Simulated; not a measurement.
## Formation energy of Al4C3 (R-3m) from the elements: levels of theory

Consider the formation energy of Al4C3 (R-3m) from the elements. Reaction: 3 C (graphite) + 4 Al (fcc) → Al4C3 (R-3m). The sign is products less reactants. The value is per atom of the solid.

Al4C3 (R-3m), 7 atoms in the cell. Conventional cell: a = b = 3.3279 Å, c = 24.9023 Å, α = β = 90.00°, γ = 120.00°.

Method: PAW, neutral cells at 0 K with nuclei at rest, on structures from PBE+D3(BJ). The program runs with its PAW set soft_1. Other levels take these structures, unless marked own geometry. The lattices are those relaxed with PBE+D3(BJ), so at other levels the solids can be strained, which adds to the spread.

```csv
Method,value (eV/atom)
LDA,-0.14
PBEsol,[?]
r2SCAN+D4 (own geometry),-0.23
```

Task: Fill in the missing entries.

Result: 
- PBEsol, value (eV/atom): -0.10

The levels shown span 0.13 eV/atom, from r2SCAN+D4 (own geometry) (-0.23) to PBEsol (-0.10).
